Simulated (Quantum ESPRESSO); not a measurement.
Input and output of a self-consistent single point for GeSe (Pnma, 8 atoms in the cell) (Quantum ESPRESSO).

Computed with PBE, PSlibrary ultrasoft (PBE) pseudopotentials (plane waves; Quantum ESPRESSO 7.5).

```
CELL_PARAMETERS angstrom
     11.33595     0.00000     0.00000
      0.00000     3.81408     0.00000
      0.00000     0.00000     4.69748
ATOMIC_POSITIONS crystal
  Ge 0.12910 0.25000 0.11900
  Ge 0.87090 0.75000 0.88100
  Ge 0.37090 0.75000 0.61900
  Ge 0.62910 0.25000 0.38100
  Se 0.84928 0.25000 0.51547
  Se 0.15072 0.75000 0.48453
  Se 0.65072 0.75000 0.01547
  Se 0.34928 0.25000 0.98453
```

Reference input (self-consistent single point, DFT, PBE, plane waves, PSlibrary ultrasoft (PBE) pseudopotentials): ecutwfc = 30 Ry; ecutrho = 180 Ry; occupations = smearing; smearing = gaussian; degauss = 0.000734986 Ry; potentials = {Ge: Ge.pbe-n-rrkjus_psl.1.0.0.UPF, Se: Se.pbe-n-rrkjus_psl.1.0.0.UPF}; K_POINTS = automatic 2 4 3 0 0 0; conv_thr = 1e-10 Ry; mixing_beta = 0.3. This run's input differs from it in these lines:

```diff
@@ -13,4 +13,4 @@
    ntyp = 2
-   ecutwfc = 30
-   ecutrho = 180
+   ecutwfc = 27
+   ecutrho = 162
    occupations = 'smearing'
```

Log, with long lists cut:

```
     Self-consistent Calculation

     iteration #  1     ecut=    27.00 Ry     beta= 0.30

---- Real-time Memory Report at c_bands before calling an iterative solver
            87 MiB given to the printing process from OS
            58 MiB allocation reported by mallinfo(arena+hblkhd)
------------------

     Threshold (ethr) on eigenvalues was too large:
     Diagonalizing with lowered threshold

---- Real-time Memory Report at c_bands before calling an iterative solver
           107 MiB given to the printing process from OS
            78 MiB allocation reported by mallinfo(arena+hblkhd)
------------------

   [... lines left out ...]

---- Real-time Memory Report at c_bands before calling an iterative solver
           116 MiB given to the printing process from OS
            87 MiB allocation reported by mallinfo(arena+hblkhd)
------------------

     total energy              =    -130.54800797 Ry
     estimated scf accuracy    <          1.2E-09 Ry

     iteration # 13     ecut=    27.00 Ry     beta= 0.30

---- Real-time Memory Report at c_bands before calling an iterative solver
           116 MiB given to the printing process from OS
            87 MiB allocation reported by mallinfo(arena+hblkhd)
------------------
     End of self-consistent calculation

     the Fermi energy is     5.0662 ev

!    total energy              =    -130.54800797 Ry
     estimated scf accuracy    <          7.8E-11 Ry
     smearing contrib. (-TS)   =      -0.00000000 Ry
     internal energy E=F+TS    =    -130.54800797 Ry

     convergence has been achieved in  13 iterations

     Forces acting on atoms (cartesian axes, Ry/au):

     atom    1 type  1   force =    -0.00524877   -0.00000000   -0.00307416
     atom    2 type  1   force =     0.00524877    0.00000000    0.00307416
     atom    3 type  1   force =     0.00524877    0.00000000   -0.00307416
     atom    4 type  1   force =    -0.00524877   -0.00000000    0.00307416
     atom    5 type  2   force =     0.00554733   -0.00000000   -0.00350597
   [... lines left out ...]

     Total force =     0.017896     Total SCF correction =     0.000019

          total   stress  (Ry/bohr**3)                   (kbar)     P=        5.76
   0.00003408   0.00000000   0.00000000            5.01        0.00        0.00
   0.00000000   0.00008773   0.00000000            0.00       12.91        0.00
   0.00000000   0.00000000  -0.00000435            0.00        0.00       -0.64

   JOB DONE.
```

The run converged in 13 iterations. Against the reference run the free energy rises by 1.8 meV/atom, the pressure moves little (0.60 to 0.58 GPa), the largest force hardly changes (0.167 to 0.169 eV/Å) and the gap on the mesh stays at 0.894 eV.

The starting cell comes from a database of computed structures (which also holds hypothetical and non-ambient phases and stackings), without a prior relaxation at this level. Its lattice was rescaled by a random factor within 2.5 % of one.
